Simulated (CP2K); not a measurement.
## CP2K run on CaClF (P4/nmm, 6 atoms in the cell): self-consistent single point

Computed with LDA (Pade form), GPW, DZVP-MOLOPT-SR-GTH basis, GTH-PADE potentials (GTH_POTENTIALS) (CP2K).

Input as run:

```
&GLOBAL
  PROJECT scf
  RUN_TYPE ENERGY_FORCE
  PRINT_LEVEL LOW
&END GLOBAL
&FORCE_EVAL
  METHOD Quickstep
  STRESS_TENSOR ANALYTICAL
  &DFT
    BASIS_SET_FILE_NAME BASIS_MOLOPT
    POTENTIAL_FILE_NAME GTH_POTENTIALS
    &QS
      METHOD GPW
      EPS_DEFAULT 1E-10
    &END QS
    &MGRID
      CUTOFF 550
      REL_CUTOFF 50
      NGRIDS 5
    &END MGRID
    &SCF
      SCF_GUESS ATOMIC
      EPS_SCF 1E-6
      MAX_SCF 100
      ADDED_MOS 9
      &DIAGONALIZATION
        ALGORITHM STANDARD
      &END DIAGONALIZATION
      &MIXING
        METHOD BROYDEN_MIXING
        ALPHA 0.4
        NBUFFER 12
        BETA 1.5
      &END MIXING
      &SMEAR ON
        METHOD FERMI_DIRAC
        ELECTRONIC_TEMPERATURE [K] 580.23
      &END SMEAR
    &END SCF
    &KPOINTS
      SCHEME MONKHORST-PACK 7 7 4
      GAMMA_CENTERED T
    &END KPOINTS
    &XC
      &XC_FUNCTIONAL PADE
      &END XC_FUNCTIONAL
    &END XC
    &PRINT
      &MO
        EIGENVALUES T
        OCCUPATION_NUMBERS T
        NDIGITS 8
        FILENAME mo
        &EACH
          QS_SCF 0
        &END EACH
        ADD_LAST NUMERIC
      &END MO
      &MULLIKEN OFF
      &END MULLIKEN
    &END PRINT
  &END DFT
  &SUBSYS
    &CELL
      A 3.87065500 0.00000000 0.00000000
      B 0.00000000 3.87065500 0.00000000
      C 0.00000000 0.00000000 6.83235600
      PERIODIC XYZ
    &END CELL
    &COORD
      SCALED
      Ca       0.00000000     0.50000000     0.80483000
      Ca       0.50000000     0.00000000     0.19517000
      Cl       0.50000000     0.00000000     0.64510000
      Cl       0.00000000     0.50000000     0.35490000
      F        0.50000000     0.50000000     0.00000000
      F        0.00000000     0.00000000     0.00000000
    &END COORD
    &KIND Ca
      BASIS_SET DZVP-MOLOPT-SR-GTH-q10
      POTENTIAL GTH-PADE-q10
    &END KIND
    &KIND Cl
      BASIS_SET DZVP-MOLOPT-SR-GTH-q7
      POTENTIAL GTH-PADE-q7
    &END KIND
    &KIND F
      BASIS_SET DZVP-MOLOPT-SR-GTH-q7
      POTENTIAL GTH-PADE-q7
    &END KIND
  &END SUBSYS
  &PRINT
    &FORCES ON
    &END FORCES
    &STRESS_TENSOR ON
    &END STRESS_TENSOR
  &END PRINT
&END FORCE_EVAL
```

Output, abridged:

```
 GLOBAL| Method name                                                        CP2K
 GLOBAL| Project name                                                        scf
 GLOBAL| Run type                                                   ENERGY_FORCE

 TOTAL NUMBERS AND MAXIMUM NUMBERS

  Total number of            - Atomic kinds:                                   3
                             - Atoms:                                          6
                             - Shell sets:                                     6
                             - Shells:                                        32
                             - Primitive Cartesian functions:                 30
                             - Cartesian basis functions:                     86
                             - Spherical basis functions:                     80

  Maximum angular momentum of- Orbital basis functions:                        2
                             - Local part of the GTH pseudopotential:          2
                             - Non-local part of the GTH pseudopotential:      3

 SCF PARAMETERS         Density guess:                                    ATOMIC
                        max_scf:                                             100
                        max_diis:                                              4
                        eps_scf:                                        1.00E-06
                        eps_diis:                                       1.00E-01
                        eps_eigval:                                     1.00E-05
                        level_shift [a.u.]:                             0.000000
                        added MOs                                         9    0
                        Mixing method:                            BROYDEN_MIXING
                                                charge density mixing in g-space
                        Smear method:                                FERMI_DIRAC
                        Electronic temperature [K]:                        580.2
                        Electronic temperature [a.u.]:                  1.84E-03
                        Accuracy threshold:                             1.00E-10
                        No outer SCF

 Extrapolation method: initial_guess

 Number of electrons:                                                         48
 Number of occupied orbitals:                                                 24
 Number of molecular orbitals:                                                33

 Number of orbital functions:                                                 80
 Number of independent orbital functions:                                     80

 SCF WAVEFUNCTION OPTIMIZATION

  Step     Update method      Time    Convergence         Total energy    Change
     1 NoMix/Diag. 0.40E+00      -     1.92392093      -152.6099037956 -1.53E+02
     2 Broy./Diag. 0.40E+00      -     0.04521466      -150.1215762806  2.49E+00
     3 Broy./Diag. 0.40E+00      -     0.02408912      -151.7023722604 -1.58E+00
     4 Broy./Diag. 0.40E+00      -     0.01150324      -152.2080555089 -5.06E-01
     5 Broy./Diag. 0.40E+00      -     0.00468692      -152.2804761216 -7.24E-02
     6 Broy./Diag. 0.40E+00      -     0.00883447      -152.3898144278 -1.09E-01
     7 Broy./Diag. 0.40E+00      -     0.00310121      -152.3666894954  2.31E-02
   [... 4 lines left out ...]
    12 Broy./Diag. 0.40E+00      -     0.00003539      -152.3860006165 -1.14E-03
    13 Broy./Diag. 0.40E+00      -     0.00001551      -152.3852609138  7.40E-04
    14 Broy./Diag. 0.40E+00      -     0.00000316      -152.3853020373 -4.11E-05
    15 Broy./Diag. 0.40E+00      -     0.00000400      -152.3852486328  5.34E-05
    16 Broy./Diag. 0.40E+00      -     0.00000090      -152.3852724263 -2.38E-05

  *** SCF run converged in    16 steps ***

  Electronic density on regular grids:        -47.9999999992        0.0000000008
  Core density on regular grids:               47.9999999976       -0.0000000024
  Total charge density on r-space grids:       -0.0000000016
  Total charge density g-space grids:          -0.0000000016

  Overlap energy of the core charge distribution:               0.00000000000000
  Self energy of the core charge distribution:               -338.60032383435873
  Core Hamiltonian energy:                                     84.87630798266028
  Hartree energy:                                             126.46817981110320
  Exchange-correlation energy:                                -25.12943638567256
  Electronic entropic energy:                                  -0.00000000000000
  Fermi energy:                                                 0.24596253703918

  Total energy:                                              -152.38527242626782
  Total energy (extrapolated to T->0):                       -152.38527242626782

 ENERGY| Total FORCE_EVAL ( QS ) energy [hartree]           -152.385283045677255

 FORCES| Atomic forces [hartree/bohr]
 FORCES|   Atom     x               y               z               |f|
 FORCES|      1  5.30560617E-11 -3.20384889E-11  1.80803704E-03   1.80803704E-03
 FORCES|      2 -2.52787307E-11  5.01160604E-11 -1.80802704E-03   1.80802704E-03
 FORCES|      3 -6.02459139E-12  1.04847956E-11 -2.03777379E-04   2.03777379E-04
 FORCES|      4  1.07106319E-11 -5.83186812E-12  2.03769485E-04   2.03769485E-04
 FORCES|      5 -3.25472384E-10 -3.10848926E-10 -1.08069791E-08   1.08163467E-08
 FORCES|      6  3.35564391E-10  3.92781690E-10  9.09002885E-09   9.10469689E-09
 FORCES| Sum     4.25553783E-11  1.04663262E-10  3.84786466E-10
 FORCES| Total atomic force                                       4.01031150E-10

 STRESS| Analytical stress tensor [bar]
 STRESS|                        x                   y                   z
 STRESS|      x       -3.64414805740E+04   9.28196840715E-05  -1.88479618331E-05
 STRESS|      y        9.28196840715E-05  -3.64414486941E+04   6.30470525698E-05
 STRESS|      z       -1.88479618331E-05   6.30470525698E-05  -3.89746296100E+04
 STRESS| 1/3 Trace                                            -3.72858529594E+04
```

The run converged in 16 iterations.

The starting cell comes from a database of computed structures (which also holds hypothetical and non-ambient phases and stackings), without a prior relaxation at this level. Its lattice was rescaled by a random factor within 2.5 % of one. Values carry the incompleteness of an atom-centred basis. With a pressure of about -4 GPa the cell is away from its equilibrium volume at this level.
